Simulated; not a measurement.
Band offset of SrTiO3/SrSnO3 (001) on SrTiO3 by the potential line-up, from a (001) superlattice of 4 unit cells of SrTiO3 and 4 of SrSnO3 (both in the cubic perovskite type), in-plane lattice that of SrTiO3; the cell holds Sr8O24Ti4Sn4 (SrSnO3 held in this type, which need not be the stable form; untilted and non-polar, as the cell's symmetry holds it, where a distortion can lie lower). Offsets are the edge of SrSnO3 less that of SrTiO3.

Levels used, each named beside its values: PBE (plane waves to 420 eV, PAW); HSE06 (plane waves to 420 eV, PAW); HSE06 with spin-orbit coupling (plane waves to 420 eV, PAW). Geometries and values that name no level are of the first. Values not marked SOC have no spin–orbit coupling; the runs are not spin-polarised. Its k-point mesh 6×6×1, Fermi–Dirac width 0.01 eV. HSE06 ran on meshes of its own (5×5×5, 4×4×4, 4×4×1); its edges and gaps are taken over the mesh and over extra points off it, mostly where PBE has its edges.

```tsv
quantity (eV)	SrTiO3	SrSnO3
valence edge over the bulk's mean potential (HSE06)	4.827	3.415
conduction edge over the same (HSE06)	8.103	6.918
```

In the superlattice the mean electrostatic potential energy in SrSnO3 lies +1.035 eV against that in SrTiO3 (PBE).

Work out the offsets.

Valence: 3.415 − (4.827) + (+1.035) = -0.38 eV. Conduction: 6.918 − (8.103) + (+1.035) = -0.15 eV.
